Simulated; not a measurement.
## Alloy series in Ge

Consider Ge in the diamond structure (space group Fd-3m, No. 227).

Ge is modelled in the cubic space group Fd-3m, origin choice 1 (No. 227), the diamond structure, Pearson symbol cF8. Cell: a = 5.762 Å, b = 5.762 Å, c = 5.762 Å, α = 90.00°, β = 90.00°, γ = 90.00°. Ge on 8a is surrounded by 4 Ge at 2.495 Å (tetrahedral). (Neighbours: up to the widest gap in distance over summed covalent radii, below 1.35, at either atom.)
(The calculation used a cell of 2 atoms; values per cell refer to that cell.)

The other end (x = 1) is Sn in the diamond structure (space group Fd-3m, No. 227): 36.85 Å³/atom, gap zero.

Sn replaces a fraction x of Ge; each row is one arrangement (x, atoms in the cell, starting space group or random), fully relaxed.

All numbers come from PBE (PAW; 420 eV plane waves; no spin-orbit coupling), earlier PAW set.

```tsv
Sn fraction x	volume per atom (Å³/atom)
0	23.915
0.375 (Cm, 8 atoms)	?
0.5 (P3m1, 6 atoms)	30.285
0.5 (C2/m, 8 atoms)	29.969
0.5 (R3m, 8 atoms)	30.224
1	36.851
```

Task: Fit V(x) = (1 − x) V(0) + x V(1) − b x(1 − x) with the ends held (b = 0 is a straight line in volume; Vegard's rule proper is linear in the lattice parameter) to the rows shown and predict the withheld row.

Result: Least squares on the printed values gives b = 0.89 Å³/atom (largest residual 0.190 Å³/atom); this predicts 28.556 Å³/atom, against 28.766 Å³/atom from the straight line alone, and the run gives 28.461 Å³/atom, 0.095 lower.

Each cell is one ordered arrangement of few atoms, which overstates ordering effects compared with a random alloy. Stability against distortions was not tested. All final runs are without spin polarisation. A zero or small gap of Ge and SnGe can be the functional's error rather than a property of the material.
